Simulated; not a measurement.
Consider CsPbCl3 in the cubic perovskite structure (space group Pm-3m, No. 221; a = 5.5209 Å). Axes: x, y, z lie along the cube axes.

Level of theory: LDA, scalar-relativistic without spin-orbit coupling.

Perturbation: uniaxial strain ε_zz = +2.40 %, all other strain components held at zero, atoms relaxed at fixed cell.

**Question.** Predict the stress tensor and what it implies for the stiffness.

**Answer.** Stress of the strained cell less that of the base (GPa, compression positive):
```
  -0.20    0.00    0.00
   0.00   -0.20    0.00
   0.00    0.00   -1.48
```

Then −Δσ_ii/ε with ε = 0.0240 gives secant stiffness values (nonlinear terms included at this strain): C33 ≈ 62 GPa.

No phonon test of stability was made. Many cubic perovskites are stable only at high temperature; tilts and polar distortions were not tested. This is not the structure that CsPbCl3 has at room temperature and ambient pressure.
